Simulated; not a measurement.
We look at the energy of the reaction as written. Reaction: 2 Te (P3₁21) + Pd (fcc) → cell A. Negative: the products are lower in energy.

Cell A: a layer of PdTe2 (P-3m1), 3 atoms, hexagonal cell of 4.05 Å (14.2 Å²), symmetry P-3m1 within 0.02 Å, 2.7 Å thick under 16 Å of vacuum, in-plane vectors held at the crystal's; planes from bottom to top: Te | Pd | Te; all atoms within 0.5 Å of the crystal's sites, in a cell too small to show a reconstruction; spin state with PBE: run without spin, k-point mesh 8×8×1.
```yaml
crystal:
  lattice:
    - [4.04850, 0.00000, 0.00000]
    - [-2.02425, 3.50610, 0.00000]
    - [0.00000, 0.00000, 18.63406]
  atoms:
    - { symbol: Te, position: [0.66667, 0.33333, 0.42704] }
    - { symbol: Pd, position: [0.00000, 0.00000, 0.50000] }
    - { symbol: Te, position: [0.33333, 0.66667, 0.57296] }
```

Reference: Te (P3₁21), 3 atoms in the cell, k-point mesh 12×12×6 on the run's own vectors. Conventional cell: a = b = 4.3164 Å, c = 5.9666 Å, α = β = 90.00°, γ = 120.00°.

Reference: Pd (fcc, Fm-3m), 1 atom in the cell, k-point mesh 26×26×26 on the run's own vectors. Conventional cell: a = b = c = 3.892 Å, α = β = γ = 90.00°.

Computed with an electronic-structure code (plane waves, PAW), the program's default PAW set, cutoff 420 eV. The structures are at rest with PBE+D3(BJ), within the held lattices; other levels are single points on them. HSE06 runs on coarser k-point meshes, mended by the PBE difference between the two meshes. Some cells are metallic or hold partly filled levels, where a hybrid on a coarse mesh is less sure. Neutral cells; Fermi-Dirac smearing of at most 0.10 eV in the solids, energies taken to zero width. The lattices are those relaxed with PBE+D3(BJ), so at other levels the solids can be strained, which adds to the spread. A dispersion term (D3(BJ), or D4 for r2SCAN) was computed beside these levels and is taken off wherever the name lacks it. The PAW files were made for PBE and serve at the other functionals too. Space groups of crystals are read within 0.01 Å. Nuclei at rest; no vibrational terms. The runs are scalar-relativistic, without spin-orbit coupling.

**Question.** Estimate the value that PBE+D3(BJ) returns for this input.

**Answer.** -0.15 eV, for 2 Te (P3₁21) + Pd (fcc) → cell A.

**Question.** What do the other levels give, and how wide is the spread?

**Answer.** 
```json
[
 {"Level": "PBE", "value (eV)": "-0.78", "less PBE+D3(BJ)": "-0.63"},
 {"Level": "HSE06", "value (eV)": "-1.07", "less PBE+D3(BJ)": "-0.92"}
]
```

The levels shown span 0.92 eV, from HSE06 (-1.07) to PBE+D3(BJ) (-0.15).

The program is an electronic-structure code.
